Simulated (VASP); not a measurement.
# KBr: stress against strain

KBr (rock salt, Fm-3m, 37.617 Å³/atom and stress up to 0.05 GPa in the relaxed cell, cube axes along x, y and z) under a strain ε along a cube axis (axis z), the other axes held. PBE in VASP (plane waves, PAW), 480 eV, 8×8×8 Γ-centred mesh, Gaussian smearing 0.05 eV; ions are relaxed, or left where forces stay under 0.02 eV/Å, within the symmetry of each cell. Stress is positive for a compressed cell.

Here s stands for strain and y for stress zz.

| strain (%) | stress zz (GPa) |
|---|---|
| -3.00 | ? |
| -1.50 | 0.57 |
| -1.00 | 0.38 |
| -0.50 | 0.21 |
| 0.00 | 0.05 |
| 0.50 | -0.10 |
| 1.00 | -0.24 |
| 1.50 | -0.37 |

### Question
Fit y against s with a straight line, and predict the withheld value at s = -3.00.

### Answer
Means: s 0, y 0.071. About the means, the sum of products is -2.1850 and the sum of squares of s is 7.0000; the slope is their ratio. Least squares gives y = 0.071 - 0.3121·s. Residuals (row less fit): 0.031, -0.003, -0.017, -0.021, -0.015, 0.001, 0.027; standard error 0.023 (degrees of freedom: 5). The slope gives the elastic constant C11 = 31.2 ± 0.9 GPa (± standard error of the fit, which holds the terms cut off). At the withheld row, y = 0.071 - 0.3121 × (-3.0) = 1.007 GPa. The calculation gives 1.20 GPa, 0.193 GPa above the prediction (12.3 % of the range of y in the table). The row lies outside the fitted rows, so this is an extrapolation. From the scatter of the fitted rows alone, a prediction at this place has a standard error of 0.036 GPa, so the miss is 5.4 times that.

A polynomial of degree 2 through the 12 other runs of the series gives 1.19 there, so most of the miss is curvature that the fit leaves out. Rows are the converged runs of the series near zero and its far end, less any whose ions stayed unrelaxed beside relaxed ones; series whose fitted rows scatter by over a few per cent of the range, as at a crossing or softening among them, aren't shown in this form. Most that stay on the fit to the last digits aren't either.
